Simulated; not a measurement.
What biaxial strain −1.50 %, plane normal [111], relaxed out of plane does to KZnF3

Start from KZnF$_{3}$ in the cubic perovskite structure (space group Pm-3m, No. 221; a = 4.052 Å). Axes: x, y, z lie along the cube axes.

Modification: biaxial strain −1.50 %, plane normal [111], relaxed out of plane (Cartesian); in-plane vectors clamped, the third vector and the atoms free.

Computed with PBEsol, no SOC. Settings: 8×8×8 k-points, 0.05 eV Fermi–Dirac smearing.

| quantity | base | changed | shift |
|---|---|---|---|
| volume per atom | 13.31 Å³ | 13.10 Å³ | -0.21 Å³ |
| space group | Pm-3m (No. 221) | R-3m (No. 166) | – |
| energy relative to the base (free energy F) | 0 meV/atom | +2.5 meV/atom | +2.5 meV/atom |
| pressure (mean of the normal stresses, compression positive) | 0.1 kbar | 13.3 kbar | +13.28 kbar |
| band gap | 3.71 eV | 3.75 eV | +0.04 eV |
| gap character | – | indirect, T → Γ | – |
| smallest direct gap | 5.52 eV | 5.60 eV | +0.08 eV |
| electron mass | 0.44 mₑ (at Γ) | 0.44 mₑ (at Γ) | – |
| out-of-plane strain | – | +1.44 % | – |
| ratio −ε⊥/ε∥ | – | 0.96 | – |

Effective masses come from finite differences of ±0.01 Å⁻¹. No phonon test of stability was made. Many cubic perovskites are stable only at high temperature; tilts and polar distortions were not tested. Labels are those of the standard path for the cell's own space group.
